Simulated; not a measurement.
# Worked example: self-consistent single point of AlN (P6_3mc, 4 atoms in the cell) in the unnamed code

Computed with PBE, PAW files (plane waves; the unnamed code).

This input was run:

Unnamed-code input:
```yaml
crystal:
  lattice:
    - [3.13484700, 0.00000000, 0.00000000]
    - [-1.56742400, 2.71485700, 0.00000000]
    - [0.00000000, 0.00000000, 5.02699400]
  atoms:
    - { symbol: Al, position: [0.66666700, 0.33333300, 0.49929000] }
    - { symbol: Al, position: [0.33333300, 0.66666700, 0.99929000] }
    - { symbol: N, position: [0.66666700, 0.33333300, 0.88071000] }
    - { symbol: N, position: [0.33333300, 0.66666700, 0.38071000] }
kpoints:
  mp_grid: { grid: [12, 12, 7] }
hamiltonian:
  xc: pbe
  pseudopotentials: { paw: { folder: ./paw }, kind: paw }
scf:
  occupations: { method: fixed }
output:
  forces: true
  eigenvalues: true
  stress: true
```

Output, abridged:

```
WARN the atoms were moved onto the symmetric positions of the space group found under crystal.symmetry.tolerance 1.0e-5 (fractional …
WARN basis.ecutwfc = 420 eV, the default
WARN dft: RAYON_NUM_THREADS=1 ignored (pool sized by the plan → 1); use --threads N
Pseudopotentials: kind: paw
Pseudopotential: Al, paw, valence charge 3
Pseudopotential: N, paw, valence charge 5
Crystal: 4 atoms, lattice volume = 42.783 Å³
Basis set: ecut = 420 eV, 833 PW (Γ), exchange–correlation on 48×48×72 points (8 copies of the dense FFT grid, shifted against one another)
Bands: 12, of which v1, the nominal top of the filled ones, is band 8 counted from 1 (7 counted from 0)
Symmetry: 12 space group operations
Space group: P63mc (ITA 186), of the structure as read, at distance tolerance 3.5e-5 Å
k-points: 76 of 1008 (time reversal used)
Initial density: superposition of atomic densities (chi_scale 0.1, normalization cell, long waves kept (reshape's long-wave potential 0.00 eV rms))
Initial wavefunctions: pseudopotential atomic-orbital guess
Eigensolver: davidson
Functional: x = pbe(κ = 0.804, μ = 0.2195149727645171), c = pbe(β = 0.06672455060314922)
SCF iter   1: F=—  HF=-1851.314004 eV  |F-HF|=—  |Δ(HF+E_count)|=         —  Δρ=1.35e-1  dr2=9.62e0  ethr=3.10e-3  ⟨swp⟩=4.8  Hψ=4854  notcnv=0  defer=29
all-band conjugate gradients solve this SCF's bands
preconditioner: auto → none
SCF iter   2: F=—  HF=-1848.955341 eV  |F-HF|=—  |Δ(HF+E_count)|=    2.36e0  Δρ=7.69e-2  dr2=1.53e0  ethr=3.10e-3  ⟨swp⟩=3.1  Hψ=2773  notcnv=0  defer=144
SCF iter   3: F=—  HF=-1848.530201 eV  |F-HF|=—  |Δ(HF+E_count)|=   4.25e-1  Δρ=2.31e-2  dr2=1.17e-1  ethr=3.10e-3  ⟨swp⟩=2.2  Hψ=2203  notcnv=0  defer=132
SCF iter   4: F=—  HF=-1848.518796 eV  |F-HF|=—  |Δ(HF+E_count)|=   1.14e-2  Δρ=1.41e-3  dr2=4.23e-4  ethr=7.31e-4  ⟨swp⟩=2.0  Hψ=1112  notcnv=0  defer=152
SCF iter   5: F=—  HF=-1848.518645 eV  |F-HF|=—  |Δ(HF+E_count)|=   1.50e-4  Δρ=3.83e-4  dr2=1.56e-5  ethr=2.64e-6  ⟨swp⟩=2.1  Hψ=1465  notcnv=0  defer=152
SCF iter   6: F=—  HF=-1848.518624 eV  |F-HF|=—  |Δ(HF+E_count)|=   2.12e-5  Δρ=2.65e-5  dr2=1.87e-7  ethr=9.77e-8  ⟨swp⟩=2.0  Hψ=1518  notcnv=0
SCF iter   7: F=-1848.518624 eV  HF=-1848.518624 eV  |F-HF|=9.53e-10  |Δ(HF+E_count)|=   9.04e-8  Δρ=3.51e-6  dr2=3.12e-9  ethr=6.25e-10  ⟨swp⟩=6.2  Hψ=5262  notcnv=0
SCF 1 converged in 7 iterations: F = -1848.518624 eV  dr2 = 3.12e-9
SCF converged after 7 iterations
Free energy (F): -1848.518624 eV
Harris-Foulkes:  -1848.518624 eV  (|F-HF|=9.53e-10)
Internal energy: -1848.518624 eV  (E = F + TS)
E sigma→0 (E₀):  -1848.518624 eV
Fermi energy:    6.883733 eV
--- Per-component energies (eV) ---
  E_band       = 27.120121
  E_kinetic    = 311.410285
  E_local      = -425.250462  (includes V_loc(G=0)·N_el)
  E_nonlocal   = 88.742814
  E_hartree    = 156.682244
  E_xc         = -197.551823
  E_vxc        = -213.265369  (∫ρ·V_xc dr)
  E_paw        = -1195.430308  (= ΣΔE_a)
  E_vpaw       = -47.883468  (= ΣTr[D̂ρ^β])
  E_aug_tail   = 0.001722  (compensation charges beyond the density's cutoff)
  E_ewald      = -587.123095
  E_smearing   = -0.000000  (= −TS)
  E_closure    = 0.000000  (closes the sum)
  Σ components = -1848.518624   (vs F -1848.518624, Δ=0.00e0)
--- Forces (eV/Å), atoms counted from 1 ---
  atom   1  Al    -0.00000000    -0.00000000    -0.00221794
  atom   2  Al     0.00000000     0.00000000    -0.00221794
  atom   3  N      0.00000000     0.00000000     0.00218157
  atom   4  N     -0.00000000    -0.00000000     0.00218157
  max |Σ_I F_I| component: 7.27e-5 eV/Å
--- Stress (GPa, compression-positive) ---
       -0.993806       0.000000       0.000000
        0.000000      -0.993806       0.000000
        0.000000       0.000000      -0.967276
  P = ⅓ Tr σ = -0.9850 GPa (-9.850 kbar)
  The stress holds the Pulay correction. Without it, at fixed plane waves, as pw.x and ABINIT print it: P = -1.2426 GPa
--- Band table (eV; the first three rows and the last of 76) ---
  k-point 0: bands = ["-8.1364", "-6.0765", "1.0127", "6.0492", "6.0492", "6.6859", "6.6859", "6.8837", "10.8797", "13.3617", "17.3025", "17.8872"]
  k-point 1: bands = ["-8.0606", "-6.2234", "1.2777", "6.0789", "6.0789", "6.4263", "6.6528", "6.6528", "11.2635", "13.4111", "17.1713", "17.8625"]
  k-point 2: bands = ["-7.8392", "-6.5941", "1.9972", "5.3980", "6.1633", "6.1633", "6.5604", "6.5604", "12.0636", "13.4859", "16.9126", "17.8745"]
  k-point 75: bands = ["-5.6900", "-5.6900", "2.1647", "2.1647", "2.8952", "3.3783", "6.0369", "6.0369", "13.8315", "14.5396", "14.6476", "14.6476"]
```

The run converged in 7 iterations.

The starting cell comes from a database of computed structures (which also holds hypothetical and non-ambient phases and stackings), without a prior relaxation at this level. Its lattice was rescaled by a random factor within 2.5 % of one. The unnamed code's pressure includes its estimate of the finite-basis (Pulay) stress.
